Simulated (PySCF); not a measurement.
PySCF 2.14.0, CAM-B3LYP/def2-svpd: Ga(OH)(SiH3)2 ([OH][Ga]([SiH3])[SiH3]), 11 atoms. The geometry is a generated start, not checked to be a minimum at this level.

| Item | Result |
|---|---|
| task | energy |
| method | cam-b3lyp |
| basis | def2-svpd |
| two-electron scheme | exact four-centre integrals |
| mf.init_guess | minao (default) |
| mf.DIIS | CDIIS (default) |
| mf.diis_space | 8 (default) |
| mf.grids.level | 3 (default) |
| basis functions | 165 |
| grid points | 142008 |

```xyz
11

Ga    -0.1333    -0.1436    -0.0170
O     -1.4070    -1.3299     0.0338
H     -2.1554    -1.9125     0.0649
Si    -0.9470     1.7652    -1.3132
H     -0.0437     2.2046    -2.3969
H     -1.1788     2.9622    -0.4737
H     -2.2377     1.4485    -1.9521
Si     1.7115    -1.0762     1.2841
H      2.4567    -0.0795     2.0788
H      2.7220    -1.7601     0.4460
H      1.2128    -2.0786     2.2453
```

The reference run uses exact four-centre integrals. One run each, on a shared machine, so no times are given.

Settings tried, all else as in the reference:
- mol.max_memory = 200 MB, mf.direct_scf_tol = 1e-10
- mol.max_memory = 200 MB, mf.direct_scf_tol = 1e-11
- mol.max_memory = 200 MB, mf.direct_scf_tol = 1e-07, mf.conv_tol = 1e-06 Hartree
- mol.max_memory = 200 MB, mf.direct_scf_tol = 1e-08, mf.conv_tol = 1e-06 Hartree

Question: Sort the settings: which keep to the reference within 1.0 meV/atom in energy, and which don't?

Answer: Within it: mol.max_memory = 200 MB, mf.direct_scf_tol = 1e-11; mol.max_memory = 200 MB, mf.direct_scf_tol = 1e-10; mol.max_memory = 200 MB, mf.direct_scf_tol = 1e-08, mf.conv_tol = 1e-06 Hartree; mol.max_memory = 200 MB, mf.direct_scf_tol = 1e-07, mf.conv_tol = 1e-06 Hartree. No setting lies outside.

```csv
setting,energy against the reference
"mol.max_memory = 200 MB, mf.direct_scf_tol = 1e-11",under 0.001 meV/atom
"mol.max_memory = 200 MB, mf.direct_scf_tol = 1e-10",under 0.001 meV/atom
"mol.max_memory = 200 MB, mf.direct_scf_tol = 1e-08, mf.conv_tol = 1e-06 Hartree",under 0.001 meV/atom
"mol.max_memory = 200 MB, mf.direct_scf_tol = 1e-07, mf.conv_tol = 1e-06 Hartree",+0.015 meV/atom
```

Total energies are compared; such shifts often cancel in part in energy differences. The small max_memory forces a direct SCF, where direct_scf_tol acts; the reference holds its integrals in memory. Also tried and not ranked: mol.max_memory = 200 MB, mf.direct_scf_tol = 1e-08 (ended without SCF convergence in 50 cycles); mol.max_memory = 200 MB, mf.direct_scf_tol = 1e-09 (ended without SCF convergence in 50 cycles); mol.max_memory = 200 MB, mf.direct_scf_tol = 1e-12 (same energy as a listed run); mol.max_memory = 200 MB (same energy as a listed run); mol.max_memory = 200 MB, mf.direct_scf_tol = 1e-06, mf.conv_tol = 1e-06 Hartree (ended without SCF convergence in 50 cycles). The tolerance is a choice made for this comparison.
